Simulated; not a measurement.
Start of a relaxation of zinc-blende CuI (0 0 1) on cubic CsPbBr3 (0 0 1) (film strained to the substrate, started from cuts of the bulks and a machine-learned relaxation; slabs Cs2Pb3Br8 and Cu8I8, which can lie off the formulas), prepared with a machine-learned potential:

```
CELL_PARAMETERS angstrom
      6.00000     0.00000     0.11217
      0.00000     6.00000    -0.11204
     -1.47782    -1.52160    28.43645
ATOMIC_POSITIONS crystal
  Cs 0.05446 0.02841 0.16564
  Pb 0.61315 0.40596 0.03873
  Br 0.11852 0.35149 0.03662
  Br 0.66705 0.89960 0.03663
  Br 0.59129 0.47856 0.13966
  Cs 0.09797 0.09268 0.38164
  Pb 0.58220 0.54765 0.25969
  Br 0.08061 0.54859 0.24263
  Br 0.57275 0.04073 0.24263
  Br 0.61453 0.56613 0.36103
  Pb 0.62032 0.61982 0.48026
  Br 0.12115 0.61595 0.45910
  Br 0.61343 0.10839 0.45909
  Cu 0.65760 0.71138 0.73924
  Cu 0.15874 0.21171 0.73950
  Cu 0.14508 0.66852 0.63105
  Cu 0.64624 0.16966 0.63102
  Cu 0.67323 0.79982 0.95434
  Cu 0.17749 0.30400 0.95433
  Cu 0.16581 0.75791 0.84737
  Cu 0.66712 0.25723 0.84831
  I  0.39912 0.94462 0.68768
  I  0.89998 0.44407 0.68782
  I  0.88072 0.89562 0.58032
  I  0.39507 0.40999 0.58032
  I  0.41522 0.03520 0.90403
  I  0.91685 0.53691 0.90404
  I  0.90693 0.99034 0.79525
  I  0.40849 0.48964 0.79548
```

Computed with PBE (plane waves to 420 eV, PAW). No spin–orbit coupling; the runs are not spin-polarised. Its k-point mesh 4×4×1, Fermi–Dirac width 0.05 eV.

Held fixed: cell quantities a, b, gamma; free forces relaxed under 0.04 eV/Å.

What does it relax into, and how much energy is released?

The energy falls by 0.272 eV, and the end has space group P1.

```
CELL_PARAMETERS angstrom
      5.99827     0.00173     0.18259
      0.00174     5.99826    -0.18287
     -1.16539    -1.83598    29.57776
ATOMIC_POSITIONS crystal
  Cs 0.11545 0.97111 0.17322
  Pb 0.64589 0.37310 0.03804
  Br 0.14475 0.35925 0.02644
  Br 0.65382 0.86841 0.02641
  Br 0.65325 0.41216 0.13069
  Cs 0.11957 0.07911 0.39802
  Pb 0.62614 0.50592 0.26405
  Br 0.12684 0.49996 0.24193
  Br 0.62100 0.99414 0.24193
  Br 0.62948 0.54911 0.35687
  Pb 0.62350 0.62615 0.49935
  Br 0.12606 0.61016 0.46640
  Br 0.62278 0.10695 0.46641
  Cu 0.63398 0.73579 0.73812
  Cu 0.13339 0.23537 0.73840
  Cu 0.12902 0.68754 0.63300
  Cu 0.62887 0.18750 0.63293
  Cu 0.64402 0.83498 0.94650
  Cu 0.13832 0.32929 0.94653
  Cu 0.13866 0.78304 0.84329
  Cu 0.63766 0.28378 0.84272
  I  0.38104 0.96368 0.68892
  I  0.88163 0.46259 0.68891
  I  0.88198 0.92066 0.58455
  I  0.37143 0.41034 0.58453
  I  0.39155 0.06057 0.89889
  I  0.88904 0.55796 0.89890
  I  0.88635 0.01037 0.79387
  I  0.38567 0.51160 0.79363
```
